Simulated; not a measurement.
The reference is MgSe in the rock salt structure (space group Fm-3m, No. 225; a = 5.472 Å). Axes: x, y, z lie along the cube axes.

All numbers come from r2SCAN/PAW, no spin-orbit coupling.

Strains are applied to the cell and any free atomic positions relax.

One change was made to it. Results:

The smallest direct gap grows by 0.11 eV, from 3.44 eV to 3.55 eV; the band gap drops by 0.06 eV (2.48 eV → 2.42 eV); the energy increases by 3.4 meV/atom; the electron mass changes from 0.48 mₑ along k, 0.25 mₑ across (at X) to 0.46 mₑ along k, 0.26 mₑ across (at X).

Question: Name the change that was made.
A) uniaxial strain ε_zz = −3.00 %
B) uniaxial strain ε_zz = −1.00 %
C) uniaxial strain ε_zz = −2.00 %
D) uniaxial strain ε_zz = −2.50 %

Answer: C, uniaxial strain ε_zz = −2.00 %. For comparison, the energy relative to the base in the other runs: uniaxial strain ε_zz = −3.00 % gives +8.1 meV/atom; uniaxial strain ε_zz = −1.00 % gives +0.8 meV/atom; uniaxial strain ε_zz = −2.50 % gives +5.5 meV/atom.

Masses are band curvatures over ±0.01 Å⁻¹ around the edge. Along k means along the line from Γ to the band edge. Stability against distortions was not tested.
